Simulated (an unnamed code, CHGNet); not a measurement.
## Formation enthalpy of ZrAl3 (I4/mmm, No. 139): levels of theory against measurement

Reference value: -0.502 ± 0.01 eV/atom (measured, 298 K, copied from a table, unchecked, not corrected to a static lattice; as tabulated in Wang et al. (2021), doi:10.1038/s41598-021-94550-5).

| level (code) | value (eV/atom) |
|---|---|
| CHGNet 0.3.0 | -0.539 |
| LDA (unnamed code) | -0.515 |
| PBE (unnamed code) | -0.489 |
| HSE06 (unnamed code) | -0.562 |
| PBE0 (unnamed code) | [?] |

**Question.** What belongs in the gaps?

**Answer.** 
- PBE0 (unnamed code), value (eV/atom): -0.583

Differences against the reference: CHGNet 0.3.0 -0.037 eV/atom, LDA -0.013 eV/atom, PBE +0.013 eV/atom, HSE06 -0.060 eV/atom, PBE0 -0.081 eV/atom.

Any of these levels can be the nearest once the reference is moved by up to 0.100 eV/atom (a margin picked here for doubts on the reference and the settings, and for temperature and zero-point motion) and values within 0.010 eV/atom count as equal. Within 0.2 eV/atom: CHGNet 0.3.0, LDA, PBE, HSE06, PBE0.

The measured value isn't corrected to a static lattice, so vibrations enter the comparison.  Each level is taken at its own relaxed cell. Cutoffs and k meshes differ between the levels. The unnamed code's density-functional and Hartree–Fock values are scalar-relativistic unless marked +SOC, with PAW data made under PBE.

Machine-learned potentials (CHGNet 0.3.0) are trained on DFT data: a solid inside that data is no test of them.

Differences are worked out from the printed values.
